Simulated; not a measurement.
Adsorption energy and surface dipole of Cl on the 1x1 (111) surface of fluorite-type NiSi2 (cut with top plane Si), one in a 2x2 cell, started at the site 'top Si', worked from the runs' numbers; total energies count from the potentials' own zero.

Host crystal: fluorite-type NiSi2, a metal or without a clear band gap (PBE).

All values below come from PBE (plane waves to 420 eV, PAW).

Set-up: 37 atoms, 7.6 Å thick at the start under the adsorbate (thin: gaps and levels are the slab's own); mesh 4x4x1; 0.1 eV smearing; dipole correction on; 16 atoms held, the rest relaxed; start symmetry kept, larger cells not searched; no spin (magnetic order not tried), no spin-orbit, no U, no dispersion correction. At the end it is bonded to Si. In PBE it is, or lies within 0.03 eV of, the lowest of the starts that converged.

| quantity | value |
|---|---|
| slab with the adsorbate | -86423.900 eV |
| clean slab, same cell and mesh | -85342.431 eV |
| reference, ½ Cl2(g) | -1079.444 eV |
| area of the cell | 51.36 Å² |
| change of the step from the bottom to the top vacuum level | 0.440 eV |

What is the adsorption energy against this reference?

E(slab + adsorbate) − E(slab) − E(reference) = -2.02 eV, so in this state the adsorbate is more stable than in the reference, at a coverage of 1.95 a nm².

What dipole does adsorption add to the slab along the outward normal (Helmholtz relation, ε₀ = 0.005526 e/(V·Å))?

p = −ε₀·A·ΔV = -0.125 e·Å = -0.60 D; its negative end points to the vacuum, which raises the vacuum level.
